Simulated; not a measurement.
# Effect of biaxial strain −0.46 %, plane normal [001], relaxed out of plane on Ga2Au

Consider Ga$_{2}$Au (space group Pnma, No. 62; a = 7.0173 Å, b = 3.6616 Å, c = 8.1817 Å; a cell from a computed database, its experimental status unchecked). Axes: x, y, z lie along a, b, c of the conventional cell.

Now apply this change: compressive biaxial strain of 0.46 % in the plane normal to [001], as in epitaxy on a mismatched substrate; the out-of-plane cell vector and the atoms relax.

Calculations: PBEsol, PAW, 420 eV (no SOC). Settings: 6×10×5 k-points along a, b, c, 0.05 eV Fermi–Dirac smearing, for the changed cell.

- Volume per atom = 17.46 Å³ (base 17.52 Å³)
- Space group = Pnma (No. 62) (base Pnma (No. 62))
- Shortest interatomic distance = 2.545 Å (base 2.544 Å)
- Pressure (mean of the normal stresses, compression positive) = 0.2 GPa (base 0.0 GPa)
- Band gap = zero (base zero)
- Out-of-plane strain = +0.59 % (rough)
- Mean in-plane stress (compression positive) = +0.4 GPa (rough)

Without a gap, meshes like the base's 6×10×5 leave anisotropic stresses uncertain by several tenths of a GPa, and small strain energies with them. Whether these cells are dynamically stable was not tested.
